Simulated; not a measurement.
**FeAs2: response to strain**

The parent structure is FeAs$_{2}$ (space group Pnnm, No. 58; a = 5.244 Å, b = 5.906 Å, c = 2.841 Å; non-magnetic). Axes: x, y, z lie along a, b, c of the conventional cell.

Strains are applied to the cell and any free atomic positions relax.

The values are results of DFT with PBEsol, PAW potentials and a 420 eV plane-wave cutoff, no spin-orbit coupling, not measurements.

Candidates:
(a) uniaxial strain ε_zz = +0.56 %
(b) isotropic strain +4.97 %
(c) isotropic strain +1.74 %
(d) uniaxial strain ε_yy = −0.98 %

Notes on the quantities. energy relative to the base: free energy F.

Question: Order them by energy relative to the base, lowest first.

Answer: (a) uniaxial strain ε_zz = +0.56 % (+0.4 meV/atom), (d) uniaxial strain ε_yy = −0.98 % (+1.8 meV/atom), (c) isotropic strain +1.74 % (+19 meV/atom), (b) isotropic strain +4.97 % (+137 meV/atom)

Whether these cells are dynamically stable was not tested. Starting moments died away, wholly or in part, for the base; another magnetic solution may exist. The final runs are not spin-polarised.
